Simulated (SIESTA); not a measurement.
# A short convergence ladder for SiO2 (Fd-3m, 6 atoms in the cell)

```
SiO2
1.0
    0.00000     3.68087     3.68087
    3.68087     0.00000     3.68087
    3.68087     3.68087     0.00000
Si O
2 4
Direct
  0.25000   0.25000   0.25000
  0.00000   0.00000   0.00000
  0.12500   0.12500   0.62500
  0.12500   0.62500   0.12500
  0.12500   0.12500   0.12500
  0.62500   0.12500   0.12500
```

Base method: LDA PW92, numerical atomic orbitals DZP, PseudoDojo LDA standard norm-conserving potentials (rewritten from UPF to PSML) in SIESTA.

Base settings: XC.functional = LDA; XC.authors = PW92; potentials = PseudoDojo LDA standard; PAO.BasisSize = DZP; PAO.EnergyShift = 0.005 Ry; MeshCutoff = 300 Ry; kgrid.MonkhorstPack = 3 3 3; OccupationFunction = FD; ElectronicTemperature = 10 K; MaxSCFIterations = 150.

Core times come from one kind of shared machine, to one figure; runs under 30 s give none.

**The force threshold of a relaxation**

On SiO2 (R3m, 6 atoms in the cell): one atom moved by 0.15 angstrom along the threefold axis. The undisturbed cell is idealised cubic β-cristobalite with straight Si–O–Si links. The start keeps R3m symmetry, so the ladder doesn't test whether the structure is stable against distortions that break it.

In this ladder: MD.TypeOfRun = CG; MD.Steps = 40.

The mesh stays at the base's, so the ladder's end is converged at best in this setting alone.

Only quantities that move along the ladder and can be compared are tabulated. SIESTA tests the threshold on each Cartesian component of the forces, while the table gives the length of the largest force vector, which can therefore exceed the threshold.

```tsv
MD.MaxForceTol	free energy less the last step's (meV/atom)	largest force left (eV/Å)	relaxation steps	core time / last (rough)
0.2 eV/Ang	2.07	0.2598	6	0.4
0.1 eV/Ang	0.02	0.1068	11	0.7
0.05 eV/Ang	0.00	0.0218	13	0.8
0.03 eV/Ang	0.00	0.0218	13	0.8
0.02 eV/Ang	0.00	0.0218	13	0.8
0.01 eV/Ang	0.00	0.0015	15	0.9
0.005 eV/Ang	0.00	0.0015	15	0.9
0.002 eV/Ang	0.00	0.0015	15	0.9
0.001 eV/Ang	0.00	0.0011	18	1
```

Coarsest MD.MaxForceTol that holds the free energy within 0.5 meV/atom of the last step, with all finer ones: 0.1 eV/Ang; the step before is off by 2.1 meV/atom.

Coarsest MD.MaxForceTol that holds the largest force left within 0.01 eV/Å of the last step, with all finer ones: 0.01 eV/Ang; the step before is off by 0.021 eV/Å.

On the base run: the starting cell comes from a database of computed structures (which also holds hypothetical and non-ambient phases and stackings), without a prior relaxation at this level. Its lattice was rescaled by up to half a per cent. Values carry the incompleteness of an atom-centred basis. In the base run, with a pressure of about 4 GPa the cell is away from its equilibrium volume at this level.
